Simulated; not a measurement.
# MgSe, response to strain

Consider MgSe in the rock salt structure (space group Fm-3m, No. 225).

```
MgSe
1.0
    0.00000     2.72478     2.72478
    2.72478     0.00000     2.72478
    2.72478     2.72478     0.00000
Mg Se
1 1
Direct
  0.00000   0.00000   0.00000
  0.50000   0.50000   0.50000
```

Cartesian axes are those of the cell as printed.

Strains are applied to the cell and any free atomic positions relax.

Calculations: PBEsol/PAW, without spin-orbit coupling.

Notes on the quantities. energy relative to the base: free energy F.

| uniaxial strain ε_zz (%) | energy relative to the base (meV/atom) |
|---|---|
| 0 | 0.0 |
| 0.5 | ? |
| 1 | 0.8 |
| 1.5 | 1.7 |
| 2 | 3.0 |
| 2.5 | 4.5 |
| 3 | 6.4 |

Question: Fit ΔE = Aε² + Bε³ (ε in %) to the rows shown and predict the withheld row.

Answer: Least squares on the printed values gives A = 0.810 and B = -0.034 meV/atom (largest residual 0.0 meV/atom); this predicts 0.2 meV/atom, and the run gives 0.2 meV/atom, in agreement.

Whether these cells are dynamically stable was not tested.
